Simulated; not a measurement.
## A 2x2 cell of the 1x1 (001) surface of TiAl3 (cut with top plane 2 Al), relaxed from a rattled start

Computed with PBE (plane waves to 420 eV, PAW).

Slab: 40 atoms, 8.5 Å thick at the start (thin: gaps and levels are the slab's own); k 4x4x1, smearing 0.1 eV, dipole-corrected; 16 atoms held, the rest relaxed; no symmetry held; no spin, no spin-orbit, no U.

```json
{
  "work_function_of_the_top_face": "4.25 eV",
  "energy_released_from_the_rattled_start": "0.41 eV (set by the random rattle, not a relaxation energy of the surface; atoms moved by up to 0.12 Å)",
  "energy_gained_against_the_symmetric_clean_supercell": "0.000 eV",
  "cost": "about 4 core-minutes (a rough figure)"
}
```
